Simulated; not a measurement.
**(Ge,Sn): Sn5Ge11**

A 16-atom cell of (Ge,Sn) started in the diamond structure, site fractions Ge 0.688, Sn 0.312, short-range order -0.02 in the first shell of the mixed sites (0 is random, a negative value favours unlike neighbours), space group P1 at the end.

The mixing enthalpy is taken against the end members in the diamond type, relaxed in the same cell and mesh.

These are PBE (plane waves to 420 eV, PAW) values and carry that method's errors. Scalar-relativistic, without spin–orbit coupling. Its k-point mesh 4×4×4, Fermi–Dirac width 0.01 eV.

- volume per atom: 27.85 Å³
- Ge–Ge bonds: 2.561 Å on average, from 2.498 to 2.642 (15)
- Ge–Sn bonds: 2.666 Å on average, from 2.614 to 2.716 (14)
- Sn–Sn bonds: 2.783 Å on average, from 2.774 to 2.788 (3)
- mixing enthalpy per site of the mixed sublattice: 60 meV
- departure of the mean lattice parameter from Vegard's line: +0.4 %
- PBE gap over the mesh and listed points off it: closed or nearly so

```
CELL_PARAMETERS angstrom
      0.03185     6.04804     6.06598
      6.05384     0.00855     6.08970
      6.06785     6.08530    -0.00528
ATOMIC_POSITIONS crystal
  Sn 0.01197 0.99089 0.00860
  Ge 0.01040 0.99012 0.49076
  Ge 0.99927 0.50142 0.99945
  Ge 0.99722 0.51420 0.49377
  Ge 0.49177 0.98986 0.00805
  Ge 0.50661 0.98432 0.50575
  Sn 0.49610 0.51426 0.99531
  Ge 0.49618 0.51389 0.49391
  Ge 0.12840 0.12937 0.13165
  Sn 0.12697 0.13029 0.61223
  Ge 0.11383 0.61526 0.13487
  Ge 0.12579 0.62667 0.62326
  Sn 0.61399 0.11647 0.13397
  Sn 0.62523 0.12600 0.62471
  Ge 0.62746 0.62932 0.13111
  Ge 0.62882 0.62767 0.61260
```
